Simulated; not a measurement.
Start of a relaxation of Cu-slab on cBN(111), H below, bare-slab (a run towards one local minimum of the spacing) (facing Cu atop B, held by symmetry; layers strained to one cell):

```yaml
crystal:
  lattice:
    - [2.54673, 0.00000, 0.00000]
    - [-1.27336, 2.20553, 0.00000]
    - [0.00000, 0.00000, 32.21200]
  atoms:
    - { symbol: N, position: [0.33333, 0.66667, 0.31200] }
    - { symbol: B, position: [0.66667, 0.33333, 0.32843] }
    - { symbol: N, position: [0.66667, 0.33333, 0.37717] }
    - { symbol: B, position: [0.00000, 0.00000, 0.39361] }
    - { symbol: N, position: [0.00000, 0.00000, 0.44235] }
    - { symbol: B, position: [0.33333, 0.66667, 0.45879] }
    - { symbol: H, position: [0.33333, 0.66667, 0.27940] }
    - { symbol: Cu, position: [0.33333, 0.66667, 0.52864] }
    - { symbol: Cu, position: [0.00000, 0.00000, 0.59262] }
    - { symbol: Cu, position: [0.66667, 0.33333, 0.65661] }
    - { symbol: Cu, position: [0.33333, 0.66667, 0.72060] }
```

These are PBE+D3(BJ) (plane waves to 420 eV, PAW) values and carry that method's errors. Spin–orbit coupling is left out. Its k-point mesh 18×18×1, Fermi–Dirac width 0.05 eV. A dipole correction is on.

Held fixed: the whole cell; x and y of atoms 10, 11 are held; free forces relaxed under 0.012 eV/Å.

### Question
What does it relax into, and how much energy is released?

### Answer
The energy falls by 0.108 eV, and the end has space group P3m1, which the start had and the run cannot lower; the largest move of an atom within the cell is 0.140 Å (Cu11).

```yaml
crystal:
  lattice:
    - [2.54673, 0.00000, 0.00000]
    - [-1.27336, 2.20553, 0.00000]
    - [0.00000, 0.00000, 32.21200]
  atoms:
    - { symbol: N, position: [0.33333, 0.66667, 0.31496] }
    - { symbol: B, position: [0.66667, 0.33333, 0.33113] }
    - { symbol: N, position: [0.66667, 0.33333, 0.37866] }
    - { symbol: B, position: [0.00000, 0.00000, 0.39579] }
    - { symbol: N, position: [0.00000, 0.00000, 0.44343] }
    - { symbol: B, position: [0.33333, 0.66667, 0.46010] }
    - { symbol: H, position: [0.33333, 0.66667, 0.28266] }
    - { symbol: Cu, position: [0.33333, 0.66667, 0.52480] }
    - { symbol: Cu, position: [0.00000, 0.00000, 0.58959] }
    - { symbol: Cu, position: [0.66667, 0.33333, 0.65283] }
    - { symbol: Cu, position: [0.33333, 0.66667, 0.71625] }
```
